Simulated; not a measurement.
The starting structures come from a database of crystals and need not be the phases stable at ambient conditions.

 Where the default PAW files enter, the runs use the earlier of the program's two default sets.

Tunnelling through a barrier is set by its complex band structure: the current falls as exp(−2κd) with the smallest κ.

Consider the following.

```
CELL_PARAMETERS angstrom
      7.41437    -0.00265     0.00000
      0.00356     9.76779     0.00000
      3.70718    -0.00132     2.14037
ATOMIC_POSITIONS crystal
  Hg 0.32121 0.00000 0.35758
  Hg 0.67847 0.66667 0.32171
  Hg 0.99983 0.33333 0.32171
  Se 0.47336 0.50000 0.05329
  Se 0.52630 0.16667 0.47388
  Se 0.99982 0.83333 0.47388
```

Space group of this cell: P3_221. The cell was relaxed by PBE-D3(BJ); by PBEsol its mean pressure is -1.2 GPa.

Transport runs along the normal of the plane of the first two printed cell vectors.

The gap is the functional's own, uncorrected, and κ follows it; spin-orbit coupling is left out. Mid-gap values are interpolated between the computed energies.

**Question.** Predict the band gap and the smallest decay constant κ at mid-gap from PBEsol run with an electronic-structure code.

**Answer.** Gap 0.61 eV on a 14×4×14 mesh; κ = 0.128 1/Å, at (0.000, 0.500) of the in-plane reciprocal vectors. At the zone centre, at the nearest computed energy, the slowest state has κ = 0.14 1/Å.
